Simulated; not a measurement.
Consider the following.

```
Cu
1.0
    2.44368     0.00000     0.00000
    1.22184     2.11629     0.00000
    1.22184    -0.70543     2.16673
Cu
1
Cartesian
  0.00000   0.00000   0.00000
```

No spin polarisation.

Method: Kohn–Sham DFT with the PBE functional, run with PAW and 420 eV plane waves, spin-orbit coupling left out, earlier PAW set. k-mesh 31×31×31 (Γ-centred); smearing 0.1 eV (Fermi–Dirac).

**Question.** What is the computed pressure (mean of the normal stresses, compression positive)?

**Answer.** 12.1 GPa.

**Question.** Predict the band gap.

**Answer.** Zero.

The cells carry an imposed strain or load. No phonon test of stability was made. All final runs are without spin polarisation. The cell was made from Cu in the fcc (Cu type) structure (space group Fm-3m, No. 225) by this change: biaxial strain −4.77 %, plane normal [111], relaxed out of plane.
